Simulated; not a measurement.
We consider tetragonal perovskite PbTiO₃, described by B3LYP (VWN-RPA form) (PAW).

Settings: plane-wave cutoff 460 eV, 6×6×6 k mesh, Fermi–Dirac smearing 0.01 eV, no spin polarisation, scalar-relativistic PAW data made under PBE.

Cell (measured lattice):

```cif
data_O3PbTi
_chemical_formula_sum 'Ti1 Pb1 O3'
_space_group_name_H-M_alt 'P4mm'
_space_group_IT_number 99
_space_group_name_Hall 'P 4 -2'
_cell_length_a 3.90400
_cell_length_b 3.90400
_cell_length_c 4.15200
_cell_angle_alpha 90.000
_cell_angle_beta 90.000
_cell_angle_gamma 90.000
loop_
_atom_site_label
_atom_site_type_symbol
_atom_site_symmetry_multiplicity
_atom_site_Wyckoff_symbol
_atom_site_fract_x
_atom_site_fract_y
_atom_site_fract_z
_atom_site_occupancy
Ti1 Ti 1 b 0.50000 0.50000 0.53652 1
Pb1 Pb 1 a 0.00000 0.00000 0.99549 1
O1 O 1 b 0.50000 0.50000 0.11059 1
O2 O 2 c 0.00000 0.50000 0.61570 1
```

Task: What does this level give for the band gap, smallest direct gap on the k points sampled and direct gap at Γ?

Result: 
- band gap = 3.31 eV (on the SCF k mesh)
- smallest direct gap on the k points sampled = 3.79 eV
- direct gap at Γ = 5.00 eV

Note: cell and atoms aren't relaxed at this level (largest force component 0.34 eV/Å, pressure 4.2 GPa).

Spin–orbit coupling is not included; with these elements it can move the gap by several tenths of an eV or more.

Computed values are for the static lattice.

Computing time: around 2.9 core-minutes (rough).

The program is an electronic-structure code.
